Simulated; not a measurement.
**HgF (I4/mmm, No. 139; structure not from a measured cell): equilibrium volume per atom by level of theory**

No measured value is used here.

```
level (code)           value (Å³/atom)
---------------------  ---------------
LDA                     17.02
PBE                     20.64
PBEsol                  18.41
PBE-D3(BJ)              19.24
PBE-D4                  19.24
r²SCAN                  18.49
r²SCAN-D4               18.16
r²SCAN+rVV10            17.77
HSE06                   19.98
```

Density-functional levels without +SOC have no spin–orbit coupling. LDA, PBE, PBEsol, PBE-D3(BJ), PBE-D4, r²SCAN, r²SCAN-D4, r²SCAN+rVV10, HSE06: the relaxation could not lower the start's symmetry, so the cell can be a saddle point above a distorted one. K meshes differ between the levels. The program's density-functional and Hartree–Fock values are scalar-relativistic unless marked +SOC, with PAW data made under PBE.

The program is an electronic-structure code.
